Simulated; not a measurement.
A frame of ab initio MD of a melt of Si24O56 on 4H silicon carbide (0001) on one leg of its quench (3300 K at the leg's start), 840 fs into this leg, kinetic temperature 3218 K, at a set volume with crystal atoms held. The leg lasts 0.8 ps and starts with fresh velocities, so the frame isn't in equilibrium. It is a model cell: composition and starting density were chosen by hand.

```yaml
crystal:
  lattice:
    - [9.28230, 0.00000, 0.00000]
    - [0.00000, 10.71820, 0.00000]
    - [0.00000, 0.00000, 22.98461]
  atoms:
    - { symbol: C, position: [0.00000, 0.16663, 0.01305] }
    - { symbol: C, position: [0.16666, 0.41667, 0.01305] }
    - { symbol: C, position: [0.00000, 0.66662, 0.01305] }
    - { symbol: C, position: [0.16666, 0.91667, 0.01305] }
    - { symbol: C, position: [0.33332, 0.16663, 0.01305] }
    - { symbol: C, position: [0.49998, 0.41667, 0.01305] }
    - { symbol: C, position: [0.33332, 0.66662, 0.01305] }
    - { symbol: C, position: [0.49998, 0.91667, 0.01305] }
    - { symbol: C, position: [0.66665, 0.16663, 0.01305] }
    - { symbol: C, position: [0.83331, 0.41667, 0.01305] }
    - { symbol: C, position: [0.66665, 0.66662, 0.01305] }
    - { symbol: C, position: [0.83331, 0.91667, 0.01305] }
    - { symbol: C, position: [0.00000, 0.00000, 0.12295] }
    - { symbol: C, position: [0.16666, 0.25004, 0.12295] }
    - { symbol: C, position: [0.00000, 0.49999, 0.12295] }
    - { symbol: C, position: [0.16666, 0.75003, 0.12295] }
    - { symbol: C, position: [0.33332, 0.00000, 0.12295] }
    - { symbol: C, position: [0.49998, 0.25004, 0.12295] }
    - { symbol: C, position: [0.33332, 0.49999, 0.12295] }
    - { symbol: C, position: [0.49998, 0.75003, 0.12295] }
    - { symbol: C, position: [0.66665, 0.00000, 0.12295] }
    - { symbol: C, position: [0.83331, 0.25004, 0.12295] }
    - { symbol: C, position: [0.66665, 0.49999, 0.12295] }
    - { symbol: C, position: [0.83331, 0.75003, 0.12295] }
    - { symbol: C, position: [0.16666, 0.08332, 0.23342] }
    - { symbol: C, position: [0.00000, 0.33336, 0.23342] }
    - { symbol: C, position: [0.16666, 0.58331, 0.23342] }
    - { symbol: C, position: [0.00000, 0.83335, 0.23342] }
    - { symbol: C, position: [0.49998, 0.08332, 0.23342] }
    - { symbol: C, position: [0.33332, 0.33336, 0.23342] }
    - { symbol: C, position: [0.49998, 0.58331, 0.23342] }
    - { symbol: C, position: [0.33332, 0.83335, 0.23342] }
    - { symbol: C, position: [0.83331, 0.08332, 0.23342] }
    - { symbol: C, position: [0.66665, 0.33336, 0.23342] }
    - { symbol: C, position: [0.83331, 0.58331, 0.23342] }
    - { symbol: C, position: [0.66665, 0.83335, 0.23342] }
    - { symbol: C, position: [0.00000, 0.00000, 0.34327] }
    - { symbol: C, position: [0.16666, 0.25004, 0.34327] }
    - { symbol: C, position: [0.00000, 0.49999, 0.34327] }
    - { symbol: C, position: [0.16666, 0.75003, 0.34327] }
    - { symbol: C, position: [0.33332, 0.00000, 0.34327] }
    - { symbol: C, position: [0.49998, 0.25004, 0.34327] }
    - { symbol: C, position: [0.33332, 0.49999, 0.34327] }
    - { symbol: C, position: [0.49998, 0.75003, 0.34327] }
    - { symbol: C, position: [0.66665, 0.00000, 0.34327] }
    - { symbol: C, position: [0.83331, 0.25004, 0.34327] }
    - { symbol: C, position: [0.66665, 0.49999, 0.34327] }
    - { symbol: C, position: [0.83331, 0.75003, 0.34327] }
    - { symbol: Si, position: [0.00000, 0.00000, 0.04033] }
    - { symbol: Si, position: [0.16666, 0.25004, 0.04033] }
    - { symbol: Si, position: [0.00000, 0.49999, 0.04033] }
    - { symbol: Si, position: [0.16666, 0.75003, 0.04033] }
    - { symbol: Si, position: [0.33332, 0.00000, 0.04033] }
    - { symbol: Si, position: [0.49998, 0.25004, 0.04033] }
    - { symbol: Si, position: [0.33332, 0.49999, 0.04033] }
    - { symbol: Si, position: [0.49998, 0.75003, 0.04033] }
    - { symbol: Si, position: [0.66665, 0.00000, 0.04033] }
    - { symbol: Si, position: [0.83331, 0.25004, 0.04033] }
    - { symbol: Si, position: [0.66665, 0.49999, 0.04033] }
    - { symbol: Si, position: [0.83331, 0.75003, 0.04033] }
    - { symbol: Si, position: [0.16666, 0.08332, 0.15054] }
    - { symbol: Si, position: [0.00000, 0.33336, 0.15054] }
    - { symbol: Si, position: [0.16666, 0.58331, 0.15054] }
    - { symbol: Si, position: [0.00000, 0.83335, 0.15054] }
    - { symbol: Si, position: [0.49998, 0.08332, 0.15054] }
    - { symbol: Si, position: [0.33332, 0.33336, 0.15054] }
    - { symbol: Si, position: [0.49998, 0.58331, 0.15054] }
    - { symbol: Si, position: [0.33332, 0.83335, 0.15054] }
    - { symbol: Si, position: [0.83331, 0.08332, 0.15054] }
    - { symbol: Si, position: [0.66665, 0.33336, 0.15054] }
    - { symbol: Si, position: [0.83331, 0.58331, 0.15054] }
    - { symbol: Si, position: [0.66665, 0.83335, 0.15054] }
    - { symbol: Si, position: [0.00000, 0.00000, 0.26070] }
    - { symbol: Si, position: [0.16666, 0.25004, 0.26070] }
    - { symbol: Si, position: [0.00000, 0.49999, 0.26070] }
    - { symbol: Si, position: [0.16666, 0.75003, 0.26070] }
    - { symbol: Si, position: [0.33332, 0.00000, 0.26070] }
    - { symbol: Si, position: [0.49998, 0.25004, 0.26070] }
    - { symbol: Si, position: [0.33332, 0.49999, 0.26070] }
    - { symbol: Si, position: [0.49998, 0.75003, 0.26070] }
    - { symbol: Si, position: [0.66665, 0.00000, 0.26070] }
    - { symbol: Si, position: [0.83331, 0.25004, 0.26070] }
    - { symbol: Si, position: [0.66665, 0.49999, 0.26070] }
    - { symbol: Si, position: [0.83331, 0.75003, 0.26070] }
    - { symbol: Si, position: [0.00000, 0.16663, 0.37090] }
    - { symbol: Si, position: [0.16666, 0.41667, 0.37090] }
    - { symbol: Si, position: [0.00000, 0.66662, 0.37090] }
    - { symbol: Si, position: [0.16666, 0.91667, 0.37090] }
    - { symbol: Si, position: [0.33332, 0.16663, 0.37090] }
    - { symbol: Si, position: [0.49998, 0.41667, 0.37090] }
    - { symbol: Si, position: [0.33332, 0.66662, 0.37090] }
    - { symbol: Si, position: [0.49998, 0.91667, 0.37090] }
    - { symbol: Si, position: [0.66665, 0.16663, 0.37090] }
    - { symbol: Si, position: [0.83331, 0.41667, 0.37090] }
    - { symbol: Si, position: [0.66665, 0.66662, 0.37090] }
    - { symbol: Si, position: [0.83331, 0.91667, 0.37090] }
    - { symbol: Si, position: [0.06976, 0.63269, 0.93681] }
    - { symbol: Si, position: [0.60171, 0.35937, 0.81901] }
    - { symbol: Si, position: [0.88335, 0.61192, 0.63221] }
    - { symbol: Si, position: [0.58880, 0.57637, 0.57248] }
    - { symbol: Si, position: [0.94977, 0.81169, 0.73652] }
    - { symbol: Si, position: [0.46316, 0.22564, 0.48155] }
    - { symbol: Si, position: [0.36602, 0.72185, 0.93349] }
    - { symbol: Si, position: [0.12036, 0.25004, 0.46160] }
    - { symbol: Si, position: [0.56869, 0.53761, 0.90667] }
    - { symbol: Si, position: [0.65158, 0.47460, 0.68557] }
    - { symbol: Si, position: [0.16024, 0.60368, 0.59591] }
    - { symbol: Si, position: [0.41710, 0.88928, 0.60474] }
    - { symbol: Si, position: [0.22571, 0.66625, 0.73238] }
    - { symbol: Si, position: [0.61923, 0.52575, 0.45970] }
    - { symbol: Si, position: [0.86237, 0.97652, 0.78794] }
    - { symbol: Si, position: [0.07880, 0.49517, 0.82023] }
    - { symbol: Si, position: [0.17048, 0.72715, 0.46656] }
    - { symbol: Si, position: [0.59349, 0.96687, 0.49630] }
    - { symbol: Si, position: [0.13464, 0.19065, 0.77568] }
    - { symbol: Si, position: [0.25862, 0.31788, 0.56938] }
    - { symbol: Si, position: [0.38730, 0.16993, 0.88075] }
    - { symbol: Si, position: [0.51111, 0.72633, 0.71212] }
    - { symbol: Si, position: [0.66028, 0.12545, 0.87210] }
    - { symbol: Si, position: [0.31304, 0.08399, 0.64729] }
    - { symbol: O, position: [0.96416, 0.88949, 0.81448] }
    - { symbol: O, position: [0.84052, 0.50538, 0.68722] }
    - { symbol: O, position: [0.55251, 0.12500, 0.51904] }
    - { symbol: O, position: [0.29057, 0.19598, 0.94261] }
    - { symbol: O, position: [0.70875, 0.16303, 0.94075] }
    - { symbol: O, position: [0.49087, 0.96703, 0.44186] }
    - { symbol: O, position: [0.45545, 0.85460, 0.95429] }
    - { symbol: O, position: [0.44996, 0.63346, 0.55509] }
    - { symbol: O, position: [0.12387, 0.24757, 0.52810] }
    - { symbol: O, position: [0.01537, 0.53964, 0.87937] }
    - { symbol: O, position: [0.85702, 0.93760, 0.71538] }
    - { symbol: O, position: [0.68265, 0.22261, 0.82061] }
    - { symbol: O, position: [0.10337, 0.36099, 0.79020] }
    - { symbol: O, position: [0.01139, 0.14008, 0.43922] }
    - { symbol: O, position: [0.13042, 0.38791, 0.43710] }
    - { symbol: O, position: [0.05477, 0.09564, 0.96519] }
    - { symbol: O, position: [0.22169, 0.67103, 0.90228] }
    - { symbol: O, position: [0.61067, 0.67525, 0.45395] }
    - { symbol: O, position: [0.72282, 0.99301, 0.82845] }
    - { symbol: O, position: [0.18632, 0.14214, 0.70671] }
    - { symbol: O, position: [0.58987, 0.23181, 0.42829] }
    - { symbol: O, position: [0.21617, 0.46178, 0.57664] }
    - { symbol: O, position: [0.65780, 0.59337, 0.95961] }
    - { symbol: O, position: [0.64863, 0.38549, 0.75075] }
    - { symbol: O, position: [0.99585, 0.57405, 0.58306] }
    - { symbol: O, position: [0.60084, 0.61440, 0.70496] }
    - { symbol: O, position: [0.37763, 0.31586, 0.51533] }
    - { symbol: O, position: [0.52982, 0.89680, 0.54865] }
    - { symbol: O, position: [0.88854, 0.70646, 0.68573] }
    - { symbol: O, position: [0.74203, 0.64859, 0.57622] }
    - { symbol: O, position: [0.74728, 0.92123, 0.44648] }
    - { symbol: O, position: [0.11656, 0.79415, 0.72260] }
    - { symbol: O, position: [0.45306, 0.32674, 0.84858] }
    - { symbol: O, position: [0.01702, 0.64515, 0.43680] }
    - { symbol: O, position: [0.86043, 0.93519, 0.95098] }
    - { symbol: O, position: [0.69460, 0.44611, 0.86451] }
    - { symbol: O, position: [0.48981, 0.42956, 0.94711] }
    - { symbol: O, position: [0.44128, 0.00400, 0.65907] }
    - { symbol: O, position: [0.77508, 0.41082, 0.43728] }
    - { symbol: O, position: [0.29882, 0.66944, 0.43515] }
    - { symbol: O, position: [0.19236, 0.64167, 0.66396] }
    - { symbol: O, position: [0.18354, 0.89511, 0.44507] }
    - { symbol: O, position: [0.96906, 0.14430, 0.78296] }
    - { symbol: O, position: [0.45874, 0.64198, 0.87937] }
    - { symbol: O, position: [0.62852, 0.47130, 0.52252] }
    - { symbol: O, position: [0.13884, 0.57230, 0.76884] }
    - { symbol: O, position: [0.25516, 0.13423, 0.82592] }
    - { symbol: O, position: [0.26610, 0.96226, 0.58748] }
    - { symbol: O, position: [0.47346, 0.05938, 0.86359] }
    - { symbol: O, position: [0.37795, 0.69546, 0.76377] }
    - { symbol: O, position: [0.35117, 0.23286, 0.61345] }
    - { symbol: O, position: [0.30640, 0.15497, 0.44485] }
    - { symbol: O, position: [0.17358, 0.68810, 0.53914] }
    - { symbol: O, position: [0.46344, 0.47945, 0.44254] }
    - { symbol: O, position: [0.43691, 0.76713, 0.64646] }
    - { symbol: O, position: [0.53691, 0.44314, 0.64090] }
```

Computed with PBE, scalar-relativistic without spin-orbit coupling (plane waves to 420 eV, PAW). Sampling: the zone centre alone; Fermi-Dirac width 0.1 eV; no spin polarisation. One k-point is coarse where levels lie close to the Fermi energy, as here: forces can move by some tenths of an eV/Å on a denser mesh.

Problem. Give the forces on the atoms.

Solution. 
```tsv
atom	Fx	Fy	Fz
C1	1.36	-1.72	-0.83
C2	-0.33	1.24	1.00
C3	0.51	0.00	-1.38
C4	-0.05	-0.33	1.94
C5	-0.63	0.77	-1.43
C6	-0.04	1.09	-0.97
C7	0.91	0.27	-0.47
C8	-1.79	-1.99	0.10
C9	0.64	-0.65	-1.45
C10	0.19	0.24	1.91
C11	-0.37	-0.39	0.75
C12	0.46	1.05	-2.81
C13	-0.31	-0.11	0.68
C14	0.09	-0.16	0.36
C15	-0.19	0.58	0.62
C16	-0.14	-0.18	0.21
C17	0.33	0.43	0.17
C18	0.20	-0.17	-0.20
C19	0.29	0.13	0.31
C20	0.37	-0.06	0.29
C21	-0.42	0.05	-0.15
C22	0.02	-0.48	0.21
C23	-0.24	-0.15	0.63
C24	-0.15	-0.04	-0.19
C25	-0.03	-0.09	0.27
C26	-0.08	-0.15	0.17
C27	0.00	-0.03	0.04
C28	-0.17	-0.15	0.10
C29	0.08	-0.09	-0.08
C30	-0.05	-0.09	-0.24
C31	0.00	-0.01	0.27
C32	0.05	-0.02	-0.05
C33	-0.11	-0.08	0.14
C34	0.08	-0.18	0.30
C35	-0.09	0.04	0.28
C36	0.10	-0.04	0.21
C37	-0.09	-0.17	1.05
C38	0.12	-0.21	0.32
C39	-0.08	-0.20	-0.02
C40	-0.25	0.31	-1.10
C41	-0.20	0.04	0.16
C42	-1.41	0.21	-2.58
C43	-0.34	-0.25	0.01
C44	0.14	0.02	1.07
C45	0.24	0.14	-0.12
C46	0.47	-0.38	1.18
C47	-0.05	0.40	-0.16
C48	0.04	-0.04	1.70
Si49	1.59	-0.92	-0.22
Si50	0.18	1.56	-0.66
Si51	0.09	-2.44	-1.07
Si52	0.82	1.52	-0.41
Si53	-1.39	-0.66	-1.48
Si54	-0.31	0.53	-1.51
Si55	-1.20	-0.56	-1.09
Si56	-0.35	0.01	0.87
Si57	0.53	-0.18	-1.48
Si58	-0.06	1.61	-1.78
Si59	1.24	-1.07	-0.14
Si60	0.19	0.02	-1.00
Si61	-0.24	0.00	-0.21
Si62	0.11	0.12	-0.33
Si63	-0.04	-0.27	-0.06
Si64	0.12	0.31	-0.15
Si65	-0.18	-0.14	0.13
Si66	-0.41	0.28	-0.10
Si67	-0.02	-0.13	-0.10
Si68	0.04	-0.13	-0.25
Si69	0.50	-0.02	-0.11
Si70	0.22	0.38	-0.23
Si71	0.02	-0.43	-0.16
Si72	-0.22	-0.27	-0.13
Si73	-0.09	-0.15	-0.51
Si74	0.13	-0.03	-0.40
Si75	0.05	0.08	-0.05
Si76	-0.09	-0.07	0.16
Si77	-0.07	0.09	-0.02
Si78	-0.59	0.16	0.02
Si79	-0.26	0.00	-0.12
Si80	-0.14	0.01	-0.34
Si81	-0.01	0.40	-0.07
Si82	0.01	-0.12	-0.33
Si83	-0.22	0.41	-0.38
Si84	0.07	-0.01	-0.51
Si85	-1.00	-0.87	-4.27
Si86	-0.11	0.89	-4.10
Si87	0.00	-0.22	-4.78
Si88	0.67	-0.82	0.71
Si89	-0.02	-0.91	-1.96
Si90	-1.27	0.90	-0.19
Si91	0.69	-0.38	-6.09
Si92	0.02	1.35	0.88
Si93	-1.20	0.86	-1.40
Si94	-0.71	0.18	-0.69
Si95	-1.11	1.34	0.61
Si96	-2.56	0.53	1.97
Si97	0.40	-1.65	0.28
Si98	3.00	-1.16	-2.21
Si99	-4.58	-1.27	0.28
Si100	1.92	-3.40	0.70
Si101	0.58	-0.16	-2.87
Si102	4.48	-5.72	-3.21
Si103	2.08	-0.11	2.24
Si104	1.61	-2.39	0.25
Si105	1.19	-2.87	-0.21
Si106	4.58	-1.25	6.20
Si107	2.97	-2.09	-0.82
Si108	0.49	0.98	0.38
Si109	-1.22	4.62	-2.55
Si110	2.95	-1.82	1.47
Si111	-3.93	10.39	-2.33
Si112	0.45	-4.50	-1.49
Si113	-4.06	2.27	3.74
Si114	2.54	3.40	-3.22
Si115	0.03	-1.31	1.12
Si116	-0.04	0.56	-2.04
Si117	-8.11	6.56	-1.25
Si118	-3.63	5.89	0.63
Si119	0.16	-4.52	-0.72
Si120	-6.37	5.71	-0.98
O121	4.91	-7.78	0.65
O122	-2.74	-2.09	-3.43
O123	0.89	-2.75	0.71
O124	2.62	-0.88	0.64
O125	-1.38	-0.01	-0.07
O126	-2.06	-1.57	-3.03
O127	0.57	0.25	-1.79
O128	-3.83	2.29	-0.18
O129	0.66	0.43	4.64
O130	-0.97	0.78	1.33
O131	0.01	-0.49	2.35
O132	0.65	0.06	0.85
O133	0.12	-1.31	1.06
O134	0.24	1.51	1.88
O135	-0.10	0.45	2.35
O136	-2.06	1.71	0.42
O137	-3.26	1.20	-0.09
O138	2.62	0.04	-3.77
O139	-0.45	1.87	1.42
O140	1.99	-0.51	-1.29
O141	0.22	0.15	4.26
O142	0.67	-0.77	1.29
O143	2.34	2.78	0.20
O144	-1.40	1.82	-1.47
O145	-2.28	-0.13	1.82
O146	2.93	-3.29	0.24
O147	-2.18	4.30	2.75
O148	-0.48	-2.09	3.32
O149	0.83	3.87	1.42
O150	2.01	-0.08	4.13
O151	0.68	0.48	0.92
O152	1.63	0.39	2.35
O153	-3.03	-1.85	1.04
O154	2.16	1.93	5.54
O155	-0.66	-1.18	2.95
O156	-2.50	3.33	0.97
O157	-0.98	-1.11	1.40
O158	5.27	-2.85	1.33
O159	-0.68	2.40	1.07
O160	2.20	-1.26	4.17
O161	1.02	-2.18	-2.50
O162	-1.25	-3.02	0.12
O163	-0.68	-2.20	0.21
O164	1.07	0.50	1.10
O165	1.11	-1.02	2.94
O166	-1.07	0.19	1.24
O167	-0.92	2.34	-0.34
O168	-0.29	1.19	1.56
O169	7.06	-2.92	0.67
O170	0.48	-0.01	-2.07
O171	-1.82	-2.94	2.02
O172	-0.10	2.38	-0.33
O173	0.88	3.21	-3.59
O174	-0.54	-3.08	-4.21
O175	0.50	0.20	1.06
O176	-0.59	0.11	-4.28
```
(forces in eV/Å)
